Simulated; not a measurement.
Start from AgCl in the rock salt structure (space group Fm-3m, No. 225; a = 5.6115 Å). Axes: x, y, z lie along the cube axes.

All numbers come from an electronic-structure code, PBE, PAW, cutoff 420 eV, no SOC.

Before the change:

The band gap comes out as 0.92 eV and the smallest direct gap is 2.88 eV.

It is then changed as follows: the cell is stretched by 0.50 % along z with no lateral relaxation, atoms relaxed at fixed cell.

Task: Predict the new energy relative to the base.

Result: The energy stays essentially unchanged.

Task: Estimate the effect on the band gap.

Result: The band gap falls by 0.01 eV to 0.91 eV.

Task: How does this affect the smallest direct gap?

Result: The smallest direct gap decreases by 0.01 eV to 2.87 eV.

The cells carry an imposed strain or load. No phonon test of stability was made.
